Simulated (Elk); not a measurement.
# Elk run on NbRu (P1, 2 atoms in the cell): self-consistent single point

Method of the run: PBEsol, all-electron FP-LAPW, Elk's shipped species files, default APW+lo basis (Elk).

Input:

```
tasks
  0

xctype
  22

rgkmax
  7.0

rmtscf
  0.93

stype
  3

swidth
  0.00367493

avec
    5.7702220298    0.0000000000    0.0000000000
    0.0000000000    5.7702220298    0.0000000000
    0.0000000000    0.0000000000    6.4723497714

atoms
  2   : nspecies
  'Nb.in'   : spfname
  1   : natoms; atposl, bfcmt below
  0.0017340000  0.0059240000  -0.0027730000    0.0 0.0 0.0
  'Ru.in'   : spfname
  1   : natoms; atposl, bfcmt below
  0.4982660000  0.4940760000  0.5027730000    0.0 0.0 0.0

ngridk
  8 8 7
```

Output, abridged:

```
│ Elk code version 10.2.4 │

All units are atomic (Hartree, Bohr, etc.)

│ Ground-state run starting from atomic densities │

Lattice vectors :
   5.770222030       0.000000000       0.000000000
   0.000000000       5.770222030       0.000000000
   0.000000000       0.000000000       6.472349771

Unit cell volume      :    215.4998776
Brillouin zone volume :    1.151045728

Muffin-tin inner radius fraction :   0.1000000000E-01

Nuclei treated as point charges

Species :    1 (Nb)
 parameters loaded from : Nb.in
 name : niobium
 nuclear charge    :   -41.00000000
 electronic charge :    41.00000000
 atomic mass :    169357.9703
 muffin-tin radius :    2.418000000
 number of radial points in muffin-tin :    597
 atomic positions (lattice), magnetic fields (Cartesian) :
   1 :   0.00000000  0.00000000  0.00000000    0.00000000  0.00000000  0.00000000

Species :    2 (Ru)
 parameters loaded from : Ru.in
 name : ruthenium
 nuclear charge    :   -44.00000000
 electronic charge :    44.00000000
 atomic mass :    184239.3392
 muffin-tin radius :    2.418000000
 number of radial points in muffin-tin :    597
 atomic positions (lattice), magnetic fields (Cartesian) :
   1 :   0.49653200  0.48815200  0.50554600    0.00000000  0.00000000  0.00000000

Total number of atoms per unit cell :    2

Spin treatment :
 spin-unpolarised

Number of Bravais lattice symmetries :   16
Number of crystal symmetries         :    1
Crystal has no inversion symmetry
Complex Hermitian eigensolver will be used

k-point grid :      8     8     7
k-point offset :    0.000000000       0.000000000       0.000000000
k-point set is reduced with full crystal symmetry group
Total number of k-points :      448

Muffin-tin radius times maximum |G+k| :    7.000000000
 using average radius
Maximum |G+k| for APW functions       :    2.894954508
Maximum (1/2)|G+k|²                   :    4.190380801
Maximum |G| for potential and density :    12.00000000
 potential will be trimmed for |G| > 2 gkmax
Constant for pseudocharge density :    7
Radial integration step length :    4

G-vector grid sizes :     24    24    25
Number of G-vectors :     6297

Maximum angular momentum used for
 APW functions                      :    8
 outer part of muffin-tin           :    6
 inner part of muffin-tin           :    1

Total nuclear charge    :   -85.00000000
Total core charge       :    56.00000000
Total valence charge    :    29.00000000
Total excess charge     :    0.000000000
Total electronic charge :    85.00000000

Effective Wigner radius, rₛ :   0.8458885849

Number of empty states         :    8
Total number of valence states :   23
Total number of core states    :   56

Total number of local-orbitals :   36

Exchange-correlation functional :     22     0     0
 PBEsol, Phys. Rev. Lett. 100, 136406 (2008)
 gradient requirement :    1
 generalised gradient approximation (GGA)

Smearing type :    3
 Fermi-Dirac
Smearing width :   0.3674930000E-02
Effective electronic temperature (K) :    1160.451112

Mixing type :    3
 Broyden mixing, J. Phys. A: Math. Gen. 17, L317 (1984)

Kohn-Sham potential initialised from atomic data

│ Self-consistent loop started │
│ Loop number : 1 │
 total energy                :     -8343.13642635
│ Loop number : 2 │
 total energy                :     -8343.38382995
RMS change in Kohn-Sham potential (target) :   0.1557230041     (  0.1000000000E-05)
Absolute change in total energy (target)   :   0.2474036046     (  0.1000000000E-03)
│ Loop number : 3 │
 total energy                :     -8344.13770425
RMS change in Kohn-Sham potential (target) :   0.1419304943     (  0.1000000000E-05)
Absolute change in total energy (target)   :   0.8157251972     (  0.1000000000E-03)
│ Loop number : 4 │
 total energy                :     -8344.59906608
RMS change in Kohn-Sham potential (target) :   0.1303115514     (  0.1000000000E-05)
Absolute change in total energy (target)   :   0.6652931297     (  0.1000000000E-03)
│ Loop number : 5 │
 total energy                :     -8344.87179631
RMS change in Kohn-Sham potential (target) :   0.1060341357     (  0.1000000000E-05)
Absolute change in total energy (target)   :   0.4390535163     (  0.1000000000E-03)
│ Loop number : 6 │
 total energy                :     -8346.91815112
RMS change in Kohn-Sham potential (target) :   0.4890236047E-01 (  0.1000000000E-05)
Absolute change in total energy (target)   :    2.156118185     (  0.1000000000E-03)
│ Loop number : 7 │
 total energy                :     -8348.18588514
RMS change in Kohn-Sham potential (target) :   0.5375555932E-02 (  0.1000000000E-05)
Absolute change in total energy (target)   :    1.806763563     (  0.1000000000E-03)
│ Loop number : 8 │
 total energy                :     -8348.06538187
RMS change in Kohn-Sham potential (target) :   0.1900204369E-02 (  0.1000000000E-05)
Absolute change in total energy (target)   :   0.3311876234     (  0.1000000000E-03)
│ Loop number : 9 │
 total energy                :     -8348.01669434
RMS change in Kohn-Sham potential (target) :   0.7247400586E-03 (  0.1000000000E-05)
Absolute change in total energy (target)   :   0.3410937518E-01 (  0.1000000000E-03)
│ Loop number : 10 │
 total energy                :     -8348.01871726
RMS change in Kohn-Sham potential (target) :   0.5024390510E-03 (  0.1000000000E-05)
Absolute change in total energy (target)   :   0.1055026832E-01 (  0.1000000000E-03)
│ Loop number : 11 │
 total energy                :     -8348.03228274
RMS change in Kohn-Sham potential (target) :   0.8096296713E-04 (  0.1000000000E-05)
Absolute change in total energy (target)   :   0.1620304324E-01 (  0.1000000000E-03)
│ Loop number : 12 │
 total energy                :     -8348.03750307
RMS change in Kohn-Sham potential (target) :   0.1939599239E-04 (  0.1000000000E-05)
Absolute change in total energy (target)   :   0.9271096076E-02 (  0.1000000000E-03)
│ Loop number : 13 │
 total energy                :     -8348.03742304
RMS change in Kohn-Sham potential (target) :   0.8672027785E-05 (  0.1000000000E-05)
Absolute change in total energy (target)   :   0.2237736706E-02 (  0.1000000000E-03)
│ Loop number : 14 │
 total energy                :     -8348.03744533
RMS change in Kohn-Sham potential (target) :   0.3642226870E-05 (  0.1000000000E-05)
Absolute change in total energy (target)   :   0.5817275851E-03 (  0.1000000000E-03)
│ Loop number : 15 │
 total energy                :     -8348.03742374
RMS change in Kohn-Sham potential (target) :   0.3873797861E-06 (  0.1000000000E-05)
Absolute change in total energy (target)   :   0.1238408313E-03 (  0.1000000000E-03)
│ Loop number : 16 │
 total energy                :     -8348.03741404
RMS change in Kohn-Sham potential (target) :   0.8396828879E-07 (  0.1000000000E-05)
Absolute change in total energy (target)   :   0.2126550316E-04 (  0.1000000000E-03)
Convergence targets achieved

│ Loop number : 17 │

Energies :
 Fermi                       :     0.444908619792
 sum of eigenvalues          :     -4960.23199906
 electron kinetic            :      8663.49533606
 core electron kinetic       :      8450.79387402
 Coulomb                     :     -16762.9790275
 Coulomb potential           :     -13297.2896890
 nuclear-nuclear             :     -871.792882354
 electron-nuclear            :     -18485.0826013
 Hartree                     :      2593.89645616
 Madelung                    :     -10114.3341830
 xc potential                :     -326.437646107
 exchange                    :     -243.533884231
 correlation                 :     -5.01715904002
 electron entropic           :    -0.267525388750E-02
 total energy                :     -8348.03740999

Density of states at Fermi energy :    60.28350486
 (states/Hartree/unit cell)

Estimated indirect band gap :   0.3530912302E-03
 from k-point    133 to k-point    161
Estimated direct band gap   :   0.5369744910E-02
 at k-point    133

Charges :
 core                        :    56.00000000
 valence                     :    29.00000000
 interstitial                :    3.835601196
 muffin-tins (core leakage)
  species :    1 (Nb)
   atom    1                 :    38.69835381     (  0.3683837054E-05)
  species :    2 (Ru)
   atom    1                 :    42.46604500     (  0.1706633022E-06)
 total in muffin-tins        :    81.16439880
 total calculated charge     :    85.00746608
 total charge                :    85.00000000
 error                       :   0.7466083968E-02

│ Self-consistent loop stopped │
```

The run converged in 17 iterations. The count includes the last loop, which Elk runs after its targets are met.

The starting cell comes from a database of computed structures (which also holds hypothetical and non-ambient phases and stackings), without a prior relaxation at this level. Its atoms were displaced at random from the sites of space group no. 123. Spin polarisation is off. Values depend on the basis (sphere radii, cutoffs, local orbitals), which need not be converged. The log's line on a gap gives a spacing of levels on this mesh, which the program prints for metals too.

Cost on one core of a shared machine: roughly 2 min.
